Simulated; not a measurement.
```
Rh
1.0
    2.72515     0.00000     0.00000
   -1.36258     2.36005     0.00000
    0.00000     0.00000    30.81276
Rh
14
Direct
  0.00000   0.00000   0.00008
  0.33333   0.66667   0.07166
  0.00000   0.00000   0.14286
  0.33333   0.66667   0.21406
  0.00000   0.00000   0.28563
  0.33333   0.66667   0.35713
  0.66667   0.33333   0.42859
  0.00000   0.00000   0.50008
  0.66667   0.33333   0.57166
  0.00000   0.00000   0.64286
  0.66667   0.33333   0.71406
  0.00000   0.00000   0.78563
  0.66667   0.33333   0.85713
  0.33333   0.66667   0.92859
```

Method: PBE (plane waves to 420 eV, PAW). No spin–orbit coupling. Its k-point mesh 27×27×3, Fermi–Dirac width 0.1 eV.

### Question
This stack holds a planar fault. Which, and at what energy?

### Answer
2 × I2 fault in 2H of Rh (in a parent form that need not be the stable one), layers hhhhhcchhhhhcc; about -150 mJ/m² each.
